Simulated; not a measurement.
tetragonal HfO2 (1 1 0) on alpha cristobalite (0 0 1), 1 Mg on Hf sites and one O taken out at each interface, 2 anions of the cut taken off so that formal charges cancel (film strained to the substrate, faces as cut)

A periodic stack without vacuum, tetragonal HfO2 (1 1 0) on alpha cristobalite (0 0 1), 1 Mg on Hf sites and one O taken out at each interface, 2 anions of the cut taken off so that formal charges cancel (film strained to the substrate, faces as cut): substrate slab Si8O14, film Mg2Hf6O16, surface cells [[0, 1], [-1, 0]] and [[0, -1], [1, 0]], film strained by -3.4 and -0.3 %, faces Si/Si and O/O as cut (like faces can put a slab off its formula).

The start was prepared with a machine-learned potential, and the result is one local minimum, with the in-plane cell held and forces under 0.04 eV/Å; the film can end far from its bulk form.

Level of theory: PBE (plane waves to 420 eV, PAW). Spin–orbit coupling is left out; the runs are not spin-polarised; PBE gaps are too small against experiment. Its k-point mesh 5×5×1, Fermi–Dirac width 0.05 eV.

- interface area = 25.8 Å²
- period = 25.22 Å
- gaps between the outermost planes at the two interfaces = 0.90 and 0.73 Å
- O–Si contacts across the interfaces within 1.22 times the sum of covalent radii = 4, mean 1.64 Å
- Hf–Si contacts across the interfaces within 1.22 times the sum of covalent radii = 2, mean 3.10 Å

```
CELL_PARAMETERS angstrom
      5.08305    -0.00001    -0.04791
      0.00165     5.07646     0.27907
      2.28687    -1.09804    25.17638
ATOMIC_POSITIONS crystal
  Si 0.29539 0.47114 0.16017
  Si 0.79696 0.95659 0.01726
  Si 0.81875 0.45920 0.08812
  Si 0.26266 0.96425 0.23277
  O  0.18836 0.71784 0.19616
  O  0.56623 0.56312 0.12591
  O  0.91597 0.69432 0.04580
  O  0.06794 0.38687 0.12188
  O  0.36089 0.21771 0.19658
  O  0.72379 0.19312 0.05932
  Si 0.17560 0.43486 0.45048
  Si 0.73228 0.95943 0.30547
  Si 0.70364 0.45270 0.37809
  Si 0.12295 0.93723 0.52265
  O  0.06610 0.67655 0.48813
  O  0.44285 0.53266 0.41604
  O  0.79937 0.70943 0.34267
  O  0.94445 0.35846 0.41243
  O  0.00033 0.04556 0.26997
  O  0.25109 0.17246 0.48388
  O  0.50134 0.87454 0.26808
  O  0.62816 0.21000 0.34069
  Mg 0.47482 0.62609 0.62060
  Hf 0.00986 0.03267 0.63080
  O  0.86517 0.05416 0.55829
  O  0.30140 0.85434 0.57174
  Hf 0.02858 0.50803 0.71476
  Hf 0.51960 0.97001 0.73210
  O  0.25170 0.82627 0.68133
  O  0.22731 0.35126 0.64411
  O  0.76246 0.73783 0.66201
  O  0.76899 0.22561 0.69023
  Hf 0.40685 0.42943 0.83116
  Hf 0.91924 0.89036 0.82885
  O  0.73731 0.67823 0.76708
  O  0.67541 0.16484 0.79894
  O  0.22906 0.72357 0.78469
  O  0.23714 0.24624 0.75767
  Mg 0.89278 0.37329 0.92217
  Hf 0.34740 0.93808 0.92486
  O  0.12223 0.16975 0.86556
  O  0.60094 0.73072 0.87015
  O  0.55139 0.25904 0.90487
  O  0.54357 0.85249 0.98824
  O  0.10302 0.66460 0.89109
  O  0.01530 0.08678 0.97264
```
